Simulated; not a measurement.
A self-consistent single point of BaPb (Cm, 4 atoms in the cell) with the unnamed code.

Method: PBEsol, default PAW files made with PBE (plane waves; the unnamed code).

```xyz
4
Lattice="2.7021 -6.4133 0.0000 2.7021 6.4133 0.0000 0.0000 0.0000 4.9094" Properties=species:S:1:pos:R:3 pbc="T T T"
Ba     2.7021    -4.7070     3.7320
Ba     2.7021     4.7070     1.2273
Pb     2.7021    -0.9880     3.6820
Pb     2.7021     0.9880     1.2273
```

Reference input (self-consistent single point, DFT, PBEsol, plane waves, default PAW files made with PBE): basis.ecutwfc = 30.9 Ry; kpoints.mp_grid.grid = 5 5 5; hamiltonian.xc = pbesol; hamiltonian.pseudopotentials = {kind: paw} (the program's default PAW files); scf.occupations.method = fermi_dirac; scf.occupations.width = 0.0073 Ry. This run's input differs from it in these lines:

Unnamed-code input:
```diff
@@ -14,3 +14,3 @@
 kpoints:
-  mp_grid: { grid: [5, 5, 5] }
+  mp_grid: { grid: [8, 8, 8] }
 hamiltonian:
@@ -19,3 +19,3 @@
 scf:
-  occupations: { method: fermi_dirac, width: 0.0073 Ry }
+  occupations: { method: methfessel_paxton, width: 0.0015 Ry }
 output:
```

The program printed (abridged):

```
SCF iter   1: F=—  HF=-35237.561562 eV  |F-HF|=—  |Δ(HF+E_count)|=         —  Δρ=1.91e-3  dr2=1.46e-2  ethr=1.77e-3  ⟨swp⟩=10.4  Hψ=25431  notcnv=0
all-band conjugate gradients solve this SCF's bands
preconditioner: auto → Kerker (q_TF=auto, 2.209 Å⁻¹)
SCF iter   2: F=—  HF=-35237.555962 eV  |F-HF|=—  |Δ(HF+E_count)|=   5.60e-3  S|Δr|=    0.00e0  Δρ=1.27e-3  dr2=7.49e-3  ethr=3.04e-5  ⟨swp⟩=2.7  Hψ=7513  notcnv=0  defer=130
   [... lines left out ...]
SCF iter   5: F=—  HF=-35237.554118 eV  |F-HF|=—  |Δ(HF+E_count)|=   2.13e-5  S|Δr|=    0.00e0  Δρ=9.69e-5  dr2=4.09e-5  ethr=2.92e-7  ⟨swp⟩=2.0  Hψ=4807  notcnv=0  defer=130
SCF iter   6: F=—  HF=-35237.554137 eV  |F-HF|=—  |Δ(HF+E_count)|=   1.85e-5  S|Δr|=    0.00e0  Δρ=2.47e-5  dr2=2.86e-6  ethr=8.52e-8  ⟨swp⟩=2.1  Hψ=5372  notcnv=0  defer=130
SCF iter   7: F=-35237.554136 eV  HF=-35237.554136 eV  |F-HF|=3.86e-8  |Δ(HF+E_count)|=   4.62e-7  S|Δr|=    0.00e0  Δρ=3.99e-6  dr2=8.87e-8  ethr=2.08e-10  ⟨swp⟩=9.3  Hψ=28048  notcnv=0
SCF 1 converged in 7 iterations: F = -35237.554136 eV  dr2 = 8.87e-8
Stability not checked (fill_not_monotonic)
Free energy (F): -35237.554136 eV
Internal energy: -35237.554074 eV  (E = F + TS)
E sigma→0 (E₀):  -35237.554121 eV
Entropy (-TS):   -0.000062 eV (-0.015 meV/atom)
Fermi energy:    8.070825 eV
--- Forces (eV/Å), atoms counted from 1 ---
  atom   1  Ba     0.00000000    -0.05544530    -0.08454087
  atom   2  Ba     0.00000000     0.05676923     0.02480306
  atom   3  Pb     0.00000000    -0.00195336     0.00241681
  atom   4  Pb     0.00000000     0.00063043     0.05732173
--- Stress (GPa, compression-positive) ---
       -1.630965      -0.000000      -0.000000
       -0.000000      -1.333106      -0.045645
       -0.000000      -0.045645      -1.772464
  P = ⅓ Tr σ = -1.5788 GPa (-15.788 kbar)
  The stress holds the Pulay correction. Without it, at fixed plane waves, as pw.x and ABINIT print it: P = -1.5857 GPa
```

The run converged in 7 iterations. Against the reference run the free energy rises by 7.5 meV/atom (mostly because the reference's wider Fermi–Dirac smearing lowers its free energy through the entropy term), the pressure goes from -1.49 to -1.58 GPa, the zz stress (positive for compression) goes from -1.46 to -1.77 GPa and the largest force goes from 0.096 to 0.101 eV/Å. Mesh and smearing changed together, and a width this narrow needs a dense mesh in a metal, so these two runs alone don't show which stress is nearer convergence.

The starting cell comes from a database of computed structures (which also holds hypothetical and non-ambient phases and stackings), without a prior relaxation at this level. Its lattice was rescaled by up to half a per cent. One atom was moved a little off its site on purpose. The unnamed code's pressure includes its estimate of the finite-basis (Pulay) stress.

Cost on one core of a shared machine: roughly 70 s.
